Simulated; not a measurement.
The reference is Na in the bcc (W type) structure (space group Im-3m, No. 229; a = 4.1968 Å). Axes: x, y, z lie along the cube axes.

Method: plane-wave PAW DFT at the PBE level (unnamed code 420 eV), no SOC, earlier PAW set.

Before the change:

| Property | Value |
|---|---|
| Shortest interatomic distance | 3.635 Å |

Perturbation: a free-standing slab of 7 layers (7 atoms, 1 a layer) is cut normal to [110], with 15 Å of vacuum and the in-plane cell held at bulk.

Task: What happens to the change of the spacing d12 from its bulk value of 2.968 Å?

Result: The change of the spacing d12 from its bulk value of 2.968 Å amounts to -2.2 %.

Task: Estimate the effect on the change of the spacing d23 from its bulk value of 2.968 Å.

Result: The change of the spacing d23 from its bulk value of 2.968 Å comes out as -1.2 %.

Task: Estimate the effect on the shortest interatomic distance.

Result: The shortest interatomic distance shrinks by 0.0531 Å (3.635 Å → 3.581 Å).

Task: How does this affect the excess energy per area of both faces?

Result: The excess energy per area of both faces (slab less bulk energy over the cell's area: twice a surface energy) amounts to 0.4 J/m² (uncertain by up to 0.09 J/m²).

Slab and bulk use different k-meshes, which limits the precision of the excess energy. No phonon test of stability was made.
